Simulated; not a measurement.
## TaC: Lu on a Ta site (arrangement B)

Consider a 16-atom supercell of TaC in the rock salt structure (space group Fm-3m, No. 225; a = 4.476 Å) at its relaxed geometry.

Modification: a neutral Lu on a Ta site (arrangement B), atoms relaxed at fixed cell, starting from a slightly rattled geometry.

The values are results of PBE, no spin-orbit coupling, earlier PAW set, not measurements. Γ-centred 7×7×7 mesh, Fermi–Dirac width 0.05 eV.

```csv
quantity,base,changed,shift
pressure,0.0 GPa,7.2 GPa,+7.2 GPa
largest displacement of a host atom from its site in the perfect cell,–,0.05 Å,–
mean distance from the defect site to its nearest host atoms,4.23 bohr,4.32 bohr,+0.09 bohr
```

Final structure:

```yaml
crystal:
  lattice:
    - [0.00000, 4.47589, 4.47589]
    - [4.47589, 0.00000, 4.47589]
    - [4.47589, 4.47589, 0.00000]
  atoms:
    - { symbol: C, position: [0.00056, 0.99944, 0.99820] }
    - { symbol: C, position: [0.99500, 0.99381, 0.50378] }
    - { symbol: C, position: [0.99494, 0.50510, 0.99260] }
    - { symbol: C, position: [0.99497, 0.50505, 0.50374] }
    - { symbol: C, position: [0.50624, 0.99374, 0.99259] }
    - { symbol: C, position: [0.50630, 0.99392, 0.50369] }
    - { symbol: C, position: [0.50620, 0.50503, 0.99246] }
    - { symbol: C, position: [0.50061, 0.49951, 0.49809] }
    - { symbol: Lu, position: [0.25050, 0.24953, 0.24812] }
    - { symbol: Ta, position: [0.25067, 0.24955, 0.74807] }
    - { symbol: Ta, position: [0.25058, 0.74935, 0.24830] }
    - { symbol: Ta, position: [0.25041, 0.74978, 0.74832] }
    - { symbol: Ta, position: [0.75067, 0.24915, 0.24790] }
    - { symbol: Ta, position: [0.75065, 0.24938, 0.74804] }
    - { symbol: Ta, position: [0.75052, 0.74941, 0.24825] }
    - { symbol: Ta, position: [0.75065, 0.74937, 0.74827] }
```

Cost of the whole job for the changed cell (relaxation, final SCF and bands): about 24 core-minutes (a rough figure).

The cell is small, so the values are those of an ordered compound at a high defect concentration; dilute-limit values will differ. The final runs are not spin-polarised. An odd electron count without spin: TaC. The defect cell is not spin-polarised.
